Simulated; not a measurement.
GaAs (zinc blende), cut as (110) film, 4 layers, bare; geometry relaxed with PBE. The relaxation kept the symmetry of its start, so a lower minimum of less symmetry isn't excluded. The in-plane lattice is held at the bulk value. The smallest surface cell admits no reconstruction. With PBE the gap on the k-mesh of the run is 1.08 eV. k-points: Γ-centred 5×7×1 mesh; occupations: Fermi-Dirac, 0.020 eV; spin polarisation not allowed. Spin-orbit coupling is left out.

**Question.** What gap does HSE06 run with an electronic-structure code give on the same geometry and mesh?

**Answer.** 1.68 eV, wider by 0.59 eV.
